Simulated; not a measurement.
## Mg on the Nb site (Mg_Nb) (ferroelectric LiNbO3 host)

Level of theory: PBE, PAW (plane waves to 420 eV). The supercell holds 120 host sites (2×2×1 repeats of a cell of 30 atoms), with a 2×2×2 Γ-centred k-point sampling for the final energies. Site at the start: the Nb site. Finite-size correction: monopole term and site-potential alignment. Dielectric constants: PBE linear response of the host. Host gap at this level: 3.53 eV. A cell of this size leaves errors of a few tenths of an eV. Levels are measured in PBE's own, too narrow, gap. Spin–orbit coupling is left out. Each state is the lowest found from its start.

Charges with a result: +1, 0, −1, −2, −3. Others weren't obtained, and one of them could lie lower, also by skipping a charge.

| charge | moment (μB) | point group | largest move off a lattice site (Å) | image correction with alignment (eV) | above the lowest spin state (eV) |
|---|---|---|---|---|---|
| +1† | not spin-polarised | – | 0.16 | -0.20 | 0.00 |
| 0 | 3.0 | C3 | 0.33 | 0.00 | 0.00 |
| −1 | 2.0 | C1 | 0.28 | 0.22 | 0.00 |
| −1† | not spin-polarised | – | 0.16 | 0.21 | 0.24 |
| −2 | 1.0 | C1 | 0.25 | 0.44 | 0.00 |
| −3 | not spin-polarised | C3 | 0.18 | 0.66 | 0.00 |

† Not settled in this cell, so no transition level rests on these states; those of charge −1 use its 2.0 μB state. Charge +1 was run only without spin polarisation, so a magnetic state could lie lower. Signs of trouble at charge +1: a level filled in part, carriers not clearly localised, level within 0.1 eV of a band edge or past it.

Point groups are those of the whole cell at tolerances of 0.03 and 0.1 Å ("near" where only the looser one holds); none is given for unsettled states.

Starting moments that weren't kept: charge 0 began with 1 μB and ended with 3.0.

Transition levels above the valence-band maximum: ε(0/−1) = 0.16 eV; ε(−1/−2) = 0.32 eV; ε(−2/−3) = 0.32 eV. With a charge missing or unsettled, these needn't be thermodynamic levels.

Flagged in the runs: a doubtful potential alignment, a host whose relaxation on this sampling wasn't shown to rest, a strain field that reaches the edge of the cell.

All states together cost about 14 core-hours (a rough figure).
